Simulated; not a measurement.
Starting structure for a constructed model of the (000-1) surface of wurtzite GaN, N-terminated, 2x2 Ga adatom at T4 (bottom of the slab: 3 H on 4 bottom sites).

```xyz
44
Lattice="6.4370 0.0000 0.0000 -3.2185 5.5746 0.0000 0.0000 0.0000 31.0000" Properties=species:S:1:pos:R:3 pbc="T T T"
Ga     1.6092     0.9291     9.7819
Ga     4.8277     0.9291     9.7819
Ga     0.0000     3.7164     9.7819
Ga     3.2185     3.7164     9.7819
N      0.0000     1.8582    10.4282
N      3.2185     1.8582    10.4282
N     -1.6092     4.6455    10.4282
N      1.6092     4.6455    10.4282
Ga     0.0000     1.8582    12.4035
Ga     3.2185     1.8582    12.4035
Ga    -1.6092     4.6455    12.4035
Ga     1.6092     4.6455    12.4035
N      1.6092     0.9291    13.0497
N      4.8277     0.9291    13.0497
N      0.0000     3.7164    13.0497
N      3.2185     3.7164    13.0497
Ga     1.6092     0.9291    15.0250
Ga     4.8277     0.9291    15.0250
Ga     0.0000     3.7164    15.0250
Ga     3.2185     3.7164    15.0250
N      0.0000     1.8582    15.6713
N      3.2185     1.8582    15.6713
N     -1.6092     4.6455    15.6713
N      1.6092     4.6455    15.6713
Ga     0.0000     1.8582    17.6465
Ga     3.2185     1.8582    17.6465
Ga    -1.6092     4.6455    17.6465
Ga     1.6092     4.6455    17.6465
N      1.6092     0.9291    18.2928
N      4.8277     0.9291    18.2928
N      0.0000     3.7164    18.2928
N      3.2185     3.7164    18.2928
Ga     1.6092     0.9291    20.2681
Ga     4.8277     0.9291    20.2681
Ga     0.0000     3.7164    20.2681
Ga     3.2185     3.7164    20.2681
N      0.0000     1.8582    20.9144
N      3.2185     1.8582    20.9144
N     -1.6092     4.6455    20.9144
N      1.6092     4.6455    20.9144
H      1.6092     0.9291     8.1919
H      4.8277     0.9291     8.1919
H      0.0000     3.7164     8.1919
Ga     1.6092     0.9291    22.8081
```

All values below come from PBE (plane waves to 420 eV, PAW).

Set-up: 44 atoms, 14.6 Å thick at the start with caps and adatoms; mesh 4x4x1; 0.025 eV smearing; dipole correction on; 8 atoms held, the rest relaxed; symmetry of the start imposed; no spin, no spin-orbit, no U. Held atoms (counted from 1): 9, 10, 11, 12, 13, 14, 15, 16.

Q: Which atoms move most when this structure relaxes, how far, and what energy is gained?

A: the energy falls by 2.05 eV; 3 Ga–N bonds formed. In PBE it lies 0.21 eV a 1x1 cell over the lowest computed structure of the same composition (2x2 Ga adatom at H3). Moves over a fifth of the largest (Å, atoms counted from 1):

```tsv
atom	Δx	Δy	Δz
Ga44	0.00	0.00	-0.69
Ga33	0.00	0.00	-0.43
Ga4	0.00	0.00	0.34
N29	0.00	0.00	-0.28
Ga34	0.00	-0.05	0.21
Ga35	0.04	0.03	0.21
Ga36	-0.04	0.03	0.21
N37	0.13	-0.07	0.03
N38	-0.13	-0.07	0.03
N39	0.00	0.15	0.03
```

Path of the relaxation:

```
step  E − E_final (eV)
----  ----------------
1                2.049
2                1.109
3                0.486
4                0.203
5                0.045
7                0.001
8                0.000
9                0.000
```
